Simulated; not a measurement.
Adsorption energy and surface dipole of Br on the 1x1 (0001) surface of corundum (cut with top plane Al), one in a 1x1 cell, started at the site 'hollow Al-O-O-O over O at depth 2.3 Å #2', worked from the runs' numbers; total energies count from the potentials' own zero.

Host crystal: corundum, with a band gap (PBE, scalar-relativistic without spin-orbit coupling).

Level of theory: PBE (plane waves to 420 eV, PAW).

Model: 21-atom slab, 6.7 Å thick at the start under the adsorbate (thin: gaps and levels are the slab's own), 6x6x1 mesh, Fermi-Dirac 0.01 eV, dipole correction, 9 atoms held, the rest relaxed; no symmetry held; spin-polarised, ending with 1.0 μB a cell; orders that need a larger cell were not tried, no spin-orbit, no U, no dispersion correction. The slab shows no gap over 0.04 eV on its mesh. At the end it is bonded to Al. In PBE it is, or lies within 0.03 eV of, the lowest of the starts that converged.

| quantity | value |
|---|---|
| slab with the adsorbate | -13918.463 eV |
| clean slab, same cell and mesh | -11135.399 eV |
| reference, ½ Br2(g) | -2783.051 eV |
| area of the cell | 20.03 Å² |
| change of the step from the bottom to the top vacuum level | 1.161 eV |

### Question
What is the adsorption energy against this reference?

### Answer
E(slab + adsorbate) − E(slab) − E(reference) = -0.01 eV, so in this state the adsorbate is about as stable as in the reference (the sign of so small a value is not settled), at a coverage of 4.99 a nm².

### Question
What dipole does adsorption add to the slab along the outward normal (Helmholtz relation, ε₀ = 0.005526 e/(V·Å))?

### Answer
p = −ε₀·A·ΔV = -0.128 e·Å = -0.62 D; its negative end points to the vacuum, which raises the vacuum level.
